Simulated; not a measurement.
The reference is SiO$_{2}$ (space group P4_2/nmc, No. 137; a = 2.821 Å, c = 8.603 Å).

Modification: the cell is scaled by 1.0303 in all directions, atoms relaxed at fixed cell.

Levels (PAW): PBEsol (420 eV, spin-orbit coupling left out); r2SCAN (500 eV, no spin-orbit coupling); HSE06 (420 eV, no SOC).

At the geometry relaxed with PBEsol, these levels gave the following band gaps, in shuffled order: (a) 6.44 eV, (b) 4.47 eV, (c) 5.28 eV.

Q: Match each gap to its level.

A: (a) HSE06; (b) PBEsol; (c) r2SCAN.

Some levels are single points on a geometry relaxed with another level. The hybrid gap comes from the SCF mesh plus the semilocal run's edge points and a few special points and is an upper bound. Relaxations can't break the symmetry they start with, and stability was not tested. SiO2 in this structure type is a model phase that may not exist.
